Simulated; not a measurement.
Cell of (GaSb)6/(InAs)6 zinc blende (001) superlattice on GaSb, relaxed at this level with a, b, angles of the cell held:

```
CELL_PARAMETERS angstrom
      4.39963     0.00000     0.00000
      0.00000     4.39963     0.00000
      0.00000     0.00000    37.07255
ATOMIC_POSITIONS crystal
  Ga 0.00000 0.00000 0.99736
  Sb 0.50000 0.00000 0.03912
  Ga 0.50000 0.50000 0.08078
  Sb 0.00000 0.50000 0.12263
  Ga 0.00000 0.00000 0.16442
  Sb 0.50000 0.00000 0.20623
  Ga 0.50000 0.50000 0.24807
  Sb 0.00000 0.50000 0.28987
  Ga 0.00000 0.00000 0.33177
  Sb 0.50000 0.00000 0.37351
  Ga 0.50000 0.50000 0.41552
  Sb 0.00000 0.50000 0.45689
  In 0.00000 0.00000 0.50492
  As 0.50000 0.00000 0.54629
  In 0.50000 0.50000 0.58801
  As 0.00000 0.50000 0.62934
  In 0.00000 0.00000 0.67090
  As 0.50000 0.00000 0.71228
  In 0.50000 0.50000 0.75379
  As 0.00000 0.50000 0.79520
  In 0.00000 0.00000 0.83668
  As 0.50000 0.00000 0.87812
  In 0.50000 0.50000 0.91954
  As 0.00000 0.50000 0.96138
```

These are PBE (plane waves to 420 eV, PAW) values and carry that method's errors. Spin–orbit coupling is left out. Its k-point mesh 7×7×1, Fermi–Dirac width 0.01 eV.

Problem. Give the plane-averaged electrostatic potential energy of an electron along the normal (the smooth PAW potential, whose swings at the atomic planes depend on the PAW files used and aren't those of the true potential), about its mean over the cell.

Solution. (z (Å), V (eV)): (0.000, 0.46); (0.297, 0.50); (0.593, 0.20); (0.890, -0.28); (1.186, -0.83); (1.483, -0.99); (1.928, -0.47); (2.224, 0.04); (2.521, 0.41); (2.818, 0.43); (3.114, 0.42); (3.411, 0.46); (3.707, 0.16); (4.004, -0.34); (4.300, -0.87); (4.597, -1.01); (4.894, -0.73); (5.338, 0.07); (5.635, 0.42); (5.932, 0.41); (6.228, 0.41); (6.525, 0.43); (6.821, 0.11); (7.118, -0.39); (7.415, -0.90); (7.711, -1.02); (8.008, -0.72); (8.304, -0.13); (8.749, 0.42); (9.046, 0.40); (9.342, 0.40); (9.639, 0.42); (9.935, 0.08); (10.232, -0.43); (10.529, -0.92); (10.825, -1.02); (11.122, -0.70); (11.418, -0.11); (11.863, 0.43); (12.160, 0.40); (12.456, 0.40); (12.753, 0.40); (13.050, 0.05); (13.346, -0.46); (13.643, -0.94); (13.939, -1.01); (14.236, -0.66); (14.532, -0.06); (14.829, 0.35); (15.274, 0.41); (15.570, 0.40); (15.867, 0.38); (16.164, 0.01); (16.460, -0.45); (16.757, -0.87); (17.053, -0.87); (17.350, -0.40); (17.647, 0.45); (17.943, 0.59); (18.240, -0.72); (18.685, -2.03); (18.981, -1.69); (19.278, -0.60); (19.574, 0.30); (19.871, 1.32); (20.167, 2.19); (20.464, 1.93); (20.761, 0.92); (21.057, 0.04); (21.354, -0.98); (21.650, -1.88); (22.095, -1.55); (22.392, -0.46); (22.688, 0.43); (22.985, 1.47); (23.282, 2.25); (23.578, 1.84); (23.875, 0.81); (24.171, -0.07); (24.468, -1.13); (24.764, -1.91); (25.061, -1.79); (25.506, -0.29); (25.802, 0.59); (26.099, 1.64); (26.396, 2.30); (26.692, 1.73); (26.989, 0.70); (27.285, -0.18); (27.582, -1.27); (27.879, -1.93); (28.175, -1.68); (28.620, -0.15); (28.917, 0.75); (29.213, 1.80); (29.510, 2.30); (29.806, 1.60); (30.103, 0.57); (30.399, -0.30); (30.696, -1.41); (30.993, -1.94); (31.289, -1.56); (31.586, -0.47); (32.031, 0.90); (32.327, 1.94); (32.624, 2.28); (32.920, 1.45); (33.217, 0.43); (33.514, -0.45); (33.810, -1.54); (34.107, -1.95); (34.403, -1.43); (34.700, -0.30); (34.996, 0.53); (35.441, 1.93); (35.738, 2.08); (36.035, 1.04); (36.331, 0.03); (36.628, 0.33); (36.924, 0.44)
